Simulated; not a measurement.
Start of a relaxation of fcc Pd (0 0 1) on zinc-blende GaAs (0 0 1) (film strained to the substrate, faces as cut), prepared with a machine-learned potential:

```
CELL_PARAMETERS angstrom
      4.06279     0.00000     0.01351
      0.00000     4.06279    -0.02613
     -0.24112    -0.86208    26.67103
ATOMIC_POSITIONS crystal
  As 0.02892 0.55304 0.13137
  As 0.56243 0.04847 0.01966
  As 0.03325 0.58218 0.34829
  As 0.52895 0.05613 0.24000
  As 0.04640 0.95001 0.55515
  As 0.53551 0.09854 0.45698
  Ga 0.02550 0.06946 0.18581
  Ga 0.52524 0.56240 0.07548
  Ga 0.03482 0.09835 0.40318
  Ga 0.52805 0.57004 0.29474
  Ga 0.54475 0.59794 0.51620
  Pd 0.55135 0.46760 0.68101
  Pd 0.05124 0.96896 0.68126
  Pd 0.04803 0.45440 0.60541
  Pd 0.54830 0.94577 0.60686
  Pd 0.55717 0.50272 0.82278
  Pd 0.05681 0.00289 0.82288
  Pd 0.05425 0.48582 0.75215
  Pd 0.55407 0.98537 0.75203
  Pd 0.56160 0.53585 0.96700
  Pd 0.06090 0.03703 0.96867
  Pd 0.05948 0.52013 0.89383
  Pd 0.55921 0.01930 0.89355
```

These are PBE (plane waves to 420 eV, PAW) values and carry that method's errors. Spin–orbit coupling is left out; the runs are not spin-polarised. Its k-point mesh 8×8×1, Fermi–Dirac width 0.05 eV.

Held fixed: cell quantities a, b, gamma; free forces relaxed under 0.04 eV/Å.

**Question.** What does it relax into, and how much energy is released?

**Answer.** The energy falls by 0.408 eV, and the end has space group Pm.

```
CELL_PARAMETERS angstrom
      4.06274     0.00018     0.02520
      0.00036     4.06161    -0.10140
     -0.16559    -1.35370    27.03295
ATOMIC_POSITIONS crystal
  As 0.04615 0.59819 0.12994
  As 0.54583 0.04375 0.02041
  As 0.04583 0.70570 0.34343
  As 0.54580 0.15188 0.23676
  As 0.04602 0.81410 0.55988
  As 0.54607 0.25812 0.45031
  Ga 0.04582 0.12465 0.18346
  Ga 0.54616 0.57182 0.07695
  Ga 0.04615 0.23238 0.39677
  Ga 0.54590 0.67838 0.29011
  Ga 0.54607 0.78456 0.50337
  Pd 0.54584 0.37698 0.68604
  Pd 0.04585 0.87617 0.68479
  Pd 0.04585 0.34010 0.61172
  Pd 0.54590 0.84124 0.61423
  Pd 0.54589 0.44633 0.82505
  Pd 0.04591 0.94643 0.82508
  Pd 0.04586 0.41169 0.75599
  Pd 0.54589 0.91117 0.75493
  Pd 0.54583 0.51707 0.96606
  Pd 0.04580 0.01849 0.96883
  Pd 0.04588 0.48126 0.89430
  Pd 0.54590 0.98192 0.89591
```
